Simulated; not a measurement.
# CdS/Zn0.25Cd0.75S wurtzite (0001) superlattice on CdS (the alloy is one fixed pattern in a 16-atom cell, repeated, and so ordered)

A (0001) superlattice of 6 layers of CdS and 6 of Zn0.25Cd0.75S (both in the wurtzite type), in-plane lattice that of CdS; the cell holds Cd42S48Zn6 (the alloy is one fixed pattern in a 16-atom cell, repeated, and so ordered). Offsets are the edge of Zn0.25Cd0.75S less that of CdS.

Methods: PBE (plane waves to 420 eV, PAW); HSE06 (plane waves to 420 eV, PAW). Geometries and values that name no level are of the first. Spin–orbit coupling is left out; PBE gaps are too small against experiment. Its k-point mesh 4×4×1, Fermi–Dirac width 0.01 eV. HSE06 ran on meshes of its own (6×6×3, 3×3×3); its edges and gaps are taken over the mesh and over extra points off it, mostly where PBE has its edges.

```
Property                                                                            Result
--------------------------------------------------------------------------  --------------
period                                                                             40.20 Å
in-plane lattice vector                                                            8.393 Å
PBE gap of the superlattice over the mesh and listed points off it                 1.15 eV
slope of the mean potential energy in CdS                                   -0.5 MV/cm × e
slope of the mean potential energy in Zn0.25Cd0.75S                         +0.6 MV/cm × e
valence offset, Zn0.25Cd0.75S less CdS (PBE)                                      -0.03 eV
conduction offset, Zn0.25Cd0.75S less CdS (PBE)                                   +0.06 eV
valence offset, Zn0.25Cd0.75S less CdS (HSE06 edges on the PBE line-up)           -0.04 eV
conduction offset, Zn0.25Cd0.75S less CdS (HSE06 edges on the PBE line-up)        +0.08 eV
```

```yaml
crystal:
  lattice:
    - [8.39258, 0.00000, 0.00000]
    - [-4.19629, 7.26819, 0.00000]
    - [0.00000, 0.00000, 40.19503]
  atoms:
    - { symbol: Cd, position: [0.16908, 0.33784, 0.99967] }
    - { symbol: Cd, position: [0.16805, 0.83195, 0.00033] }
    - { symbol: Cd, position: [0.66604, 0.33396, 0.00041] }
    - { symbol: Cd, position: [0.66216, 0.83092, 0.99967] }
    - { symbol: S, position: [0.16748, 0.33503, 0.06382] }
    - { symbol: S, position: [0.16711, 0.83289, 0.06425] }
    - { symbol: S, position: [0.66636, 0.33364, 0.06442] }
    - { symbol: S, position: [0.66497, 0.83252, 0.06382] }
    - { symbol: Cd, position: [0.33253, 0.16691, 0.08488] }
    - { symbol: Cd, position: [0.33338, 0.66662, 0.08553] }
    - { symbol: Cd, position: [0.83362, 0.16638, 0.08459] }
    - { symbol: Cd, position: [0.83309, 0.66747, 0.08488] }
    - { symbol: S, position: [0.33299, 0.16674, 0.14897] }
    - { symbol: S, position: [0.33333, 0.66667, 0.14940] }
    - { symbol: S, position: [0.83343, 0.16657, 0.14873] }
    - { symbol: S, position: [0.83326, 0.66701, 0.14897] }
    - { symbol: Cd, position: [0.16595, 0.33275, 0.17001] }
    - { symbol: Cd, position: [0.16636, 0.83364, 0.16999] }
    - { symbol: Cd, position: [0.66680, 0.33320, 0.16970] }
    - { symbol: Cd, position: [0.66725, 0.83405, 0.17001] }
    - { symbol: S, position: [0.16604, 0.33291, 0.23404] }
    - { symbol: S, position: [0.16659, 0.83341, 0.23405] }
    - { symbol: S, position: [0.66695, 0.33305, 0.23378] }
    - { symbol: S, position: [0.66709, 0.83396, 0.23404] }
    - { symbol: Cd, position: [0.33396, 0.16728, 0.25477] }
    - { symbol: Cd, position: [0.33354, 0.66646, 0.25477] }
    - { symbol: Cd, position: [0.83313, 0.16687, 0.25524] }
    - { symbol: Cd, position: [0.83272, 0.66604, 0.25477] }
    - { symbol: S, position: [0.33432, 0.16754, 0.31879] }
    - { symbol: S, position: [0.33374, 0.66626, 0.31882] }
    - { symbol: S, position: [0.83314, 0.16686, 0.31934] }
    - { symbol: S, position: [0.83246, 0.66568, 0.31879] }
    - { symbol: Cd, position: [0.16724, 0.33317, 0.33996] }
    - { symbol: Cd, position: [0.16653, 0.83347, 0.33902] }
    - { symbol: Cd, position: [0.66640, 0.33360, 0.34042] }
    - { symbol: Cd, position: [0.66683, 0.83276, 0.33996] }
    - { symbol: S, position: [0.16856, 0.33343, 0.40404] }
    - { symbol: S, position: [0.16645, 0.83355, 0.40290] }
    - { symbol: S, position: [0.66580, 0.33420, 0.40458] }
    - { symbol: S, position: [0.66657, 0.83144, 0.40404] }
    - { symbol: Cd, position: [0.33116, 0.16281, 0.42541] }
    - { symbol: Cd, position: [0.33192, 0.66808, 0.42439] }
    - { symbol: Cd, position: [0.83383, 0.16617, 0.42406] }
    - { symbol: Cd, position: [0.83719, 0.66884, 0.42541] }
    - { symbol: S, position: [0.32313, 0.14822, 0.48957] }
    - { symbol: S, position: [0.32487, 0.67513, 0.48833] }
    - { symbol: S, position: [0.83454, 0.16546, 0.48800] }
    - { symbol: S, position: [0.85178, 0.67687, 0.48957] }
    - { symbol: Cd, position: [0.16949, 0.33682, 0.50832] }
    - { symbol: Zn, position: [0.16872, 0.83128, 0.50816] }
    - { symbol: Cd, position: [0.66640, 0.33360, 0.50719] }
    - { symbol: Cd, position: [0.66318, 0.83051, 0.50832] }
    - { symbol: S, position: [0.17685, 0.35144, 0.57230] }
    - { symbol: S, position: [0.17531, 0.82469, 0.56757] }
    - { symbol: S, position: [0.66550, 0.33450, 0.57094] }
    - { symbol: S, position: [0.64856, 0.82315, 0.57230] }
    - { symbol: Cd, position: [0.32866, 0.15953, 0.58987] }
    - { symbol: Zn, position: [0.33015, 0.66985, 0.58967] }
    - { symbol: Cd, position: [0.83373, 0.16627, 0.58960] }
    - { symbol: Cd, position: [0.84047, 0.67134, 0.58987] }
    - { symbol: S, position: [0.32223, 0.14791, 0.65387] }
    - { symbol: S, position: [0.32347, 0.67653, 0.64908] }
    - { symbol: S, position: [0.83425, 0.16575, 0.65328] }
    - { symbol: S, position: [0.85209, 0.67777, 0.65387] }
    - { symbol: Cd, position: [0.17211, 0.34149, 0.67146] }
    - { symbol: Zn, position: [0.16936, 0.83064, 0.67166] }
    - { symbol: Cd, position: [0.66544, 0.33456, 0.67116] }
    - { symbol: Cd, position: [0.65851, 0.82789, 0.67146] }
    - { symbol: S, position: [0.17832, 0.35260, 0.73549] }
    - { symbol: S, position: [0.17631, 0.82369, 0.73093] }
    - { symbol: S, position: [0.66519, 0.33481, 0.73487] }
    - { symbol: S, position: [0.64740, 0.82168, 0.73549] }
    - { symbol: Cd, position: [0.32770, 0.15856, 0.75330] }
    - { symbol: Zn, position: [0.33045, 0.66955, 0.75345] }
    - { symbol: Cd, position: [0.83437, 0.16563, 0.75230] }
    - { symbol: Cd, position: [0.84144, 0.67230, 0.75330] }
    - { symbol: S, position: [0.32174, 0.14702, 0.81734] }
    - { symbol: S, position: [0.32366, 0.67634, 0.81274] }
    - { symbol: S, position: [0.83495, 0.16505, 0.81597] }
    - { symbol: S, position: [0.85298, 0.67826, 0.81734] }
    - { symbol: Cd, position: [0.17129, 0.34071, 0.83477] }
    - { symbol: Zn, position: [0.16971, 0.83029, 0.83560] }
    - { symbol: Cd, position: [0.66633, 0.33367, 0.83382] }
    - { symbol: Cd, position: [0.65929, 0.82871, 0.83477] }
    - { symbol: S, position: [0.17642, 0.35164, 0.89874] }
    - { symbol: S, position: [0.17659, 0.82341, 0.89509] }
    - { symbol: S, position: [0.66662, 0.33338, 0.89743] }
    - { symbol: S, position: [0.64836, 0.82358, 0.89874] }
    - { symbol: Cd, position: [0.33071, 0.16234, 0.91611] }
    - { symbol: Zn, position: [0.33248, 0.66752, 0.91690] }
    - { symbol: Cd, position: [0.83398, 0.16602, 0.91676] }
    - { symbol: Cd, position: [0.83766, 0.66929, 0.91611] }
    - { symbol: S, position: [0.33220, 0.16570, 0.98005] }
    - { symbol: S, position: [0.33212, 0.66788, 0.97629] }
    - { symbol: S, position: [0.83326, 0.16674, 0.98060] }
    - { symbol: S, position: [0.83430, 0.66780, 0.98005] }
```
